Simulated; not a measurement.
Unnamed-code run on NaCuO2 (C2/m, 4 atoms in the cell): self-consistent single point.

Method of the run: LDA (PW92), PAW files made with PBE (plane waves; the unnamed code).

```
CELL_PARAMETERS angstrom
      3.15652    -1.36064     0.00000
      3.15652     1.36064     0.00000
     -3.04976     0.00000     5.18794
ATOMIC_POSITIONS crystal
  Na 0.00000 0.00000 0.50000
  Cu 0.00000 0.00000 0.00000
  O  0.56904 0.56904 0.22804
  O  0.43096 0.43096 0.77196
```

Reference input (self-consistent single point, DFT, PBEsol, plane waves, PAW files made with PBE): basis.ecutwfc = 420 eV; kpoints.mp_grid.grid = 11 11 5; hamiltonian.xc = pbesol; hamiltonian.pseudopotentials = {kind: paw} (the program's default PAW files); scf.occupations.method = fermi_dirac; scf.occupations.width = 0.01 eV. This run's input differs from it in these lines:

Unnamed-code input:
```diff
@@ -15,3 +15,3 @@
 hamiltonian:
-  xc: pbesol
+  xc: lda
   pseudopotentials: { paw: { folder: ./paw }, kind: paw }
```

Log, with long lists cut:

```
SCF iter   1: F=—  HF=-9133.034031 eV  |F-HF|=—  |Δ(HF+E_count)|=         —  Δρ=1.18e-1  dr2=4.43e0  ethr=3.10e-3  ⟨swp⟩=5.0  Hψ=15654  notcnv=0
all-band conjugate gradients solve this SCF's bands
preconditioner: auto → Resta (q_TF=auto, 2.680 Å⁻¹)
SCF iter   2: F=—  HF=-9132.172567 eV  |F-HF|=—  |Δ(HF+E_count)|=   8.61e-1  Δρ=4.31e-2  dr2=8.65e-1  ethr=3.10e-3  ⟨swp⟩=2.0  Hψ=8572  notcnv=0
   [... lines left out ...]
SCF iter   7: F=—  HF=-9131.891362 eV  |F-HF|=—  |Δ(HF+E_count)|=   2.49e-5  Δρ=1.44e-4  dr2=8.03e-6  ethr=2.34e-7  ⟨swp⟩=2.0  Hψ=7195  notcnv=0
SCF iter   8: F=—  HF=-9131.891364 eV  |F-HF|=—  |Δ(HF+E_count)|=   2.61e-6  Δρ=5.15e-5  dr2=6.91e-7  ethr=2.01e-8  ⟨swp⟩=2.0  Hψ=7392  notcnv=0
SCF iter   9: F=—  HF=-9131.891364 eV  |F-HF|=—  |Δ(HF+E_count)|=   9.04e-8  Δρ=1.32e-5  dr2=5.40e-8  ethr=2.50e-10  ⟨swp⟩=5.1  Hψ=17509  notcnv=0
SCF iter  10: F=-9131.891364 eV  HF=-9131.891364 eV  |F-HF|=2.26e-9  |Δ(HF+E_count)|=   7.56e-9  Δρ=3.53e-6  dr2=4.25e-9  ethr=1.35e-10  ⟨swp⟩=4.2  Hψ=14295  notcnv=0
SCF 1 converged in 10 iterations: F = -9131.891364 eV  dr2 = 4.25e-9
Free energy (F): -9131.891364 eV
Internal energy: -9131.891364 eV  (E = F + TS)
E sigma→0 (E₀):  -9131.891364 eV
Fermi energy:    6.874300 eV
--- Forces (eV/Å), atoms counted from 1 ---
  atom   1  Na    -0.00000000     0.00000000     0.00000000
  atom   2  Cu     0.00000000     0.00000000     0.00000000
  atom   3  O      0.07037062     0.00000000    -0.24982310
  atom   4  O     -0.07037062    -0.00000000     0.24982310
--- Stress (GPa, compression-positive) ---
       -1.343638       0.000000       0.495086
        0.000000      -4.165785       0.000000
        0.495099       0.000000      -4.660740
  P = ⅓ Tr σ = -3.3901 GPa (-33.901 kbar)
  The stress holds the Pulay correction. Without it, at fixed plane waves, as pw.x and ABINIT print it: P = -3.9011 GPa
```

The run converged in 10 iterations. Against the reference run the pressure goes from 2.40 to -3.39 GPa, the largest force goes from 0.038 to 0.260 eV/Å and the gap on the mesh goes from 0.491 to 0.426 eV.

The starting cell comes from a database of computed structures (which also holds hypothetical and non-ambient phases and stackings), without a prior relaxation at this level. Its lattice was rescaled by a random factor within 2.5 % of one. With a pressure of about -3 GPa the cell is away from its equilibrium volume at this level. The unnamed code's pressure includes its estimate of the finite-basis (Pulay) stress. Without the estimate this run gives -3.90 GPa.
